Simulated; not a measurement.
Start of a relaxation of GaSe on SnS2 (SnS2 octahedral (1T); facing atoms over hollows or bridges; layers strained to one cell):

```
CELL_PARAMETERS angstrom
      3.66429     0.00000     0.00000
     -1.83214     3.17337     0.00000
      0.00000     0.00000    28.86000
ATOMIC_POSITIONS crystal
  S  0.66667 0.33333 0.31185
  Sn 0.00000 0.00000 0.36313
  S  0.33333 0.66667 0.41441
  Se 0.00000 0.00000 0.52183
  Ga 0.33333 0.66667 0.56237
  Ga 0.33333 0.66667 0.64761
  Se 0.00000 0.00000 0.68815
```

Method: PBE (plane waves to 420 eV, PAW). No spin–orbit coupling. Its k-point mesh 9×9×1, Fermi–Dirac width 0.01 eV. A dipole correction is on.

Without a dispersion term the force test is met over a range of spacings. Held fixed: the whole cell; free forces relaxed under 0.012 eV/Å.

Problem. What does it relax into, and how much energy is released?

Solution. The energy falls by 0.092 eV, and the end has space group P3m1, which the start had and the run cannot lower; the largest move of an atom within the cell is 0.710 Å (S1).

```
CELL_PARAMETERS angstrom
      3.66429     0.00000     0.00000
     -1.83214     3.17337     0.00000
      0.00000     0.00000    28.86000
ATOMIC_POSITIONS crystal
  S  0.66667 0.33333 0.28725
  Sn 0.00000 0.00000 0.33891
  S  0.33333 0.66667 0.39058
  Se 0.00000 0.00000 0.53757
  Ga 0.33333 0.66667 0.58052
  Ga 0.33333 0.66667 0.66579
  Se 0.00000 0.00000 0.70874
```
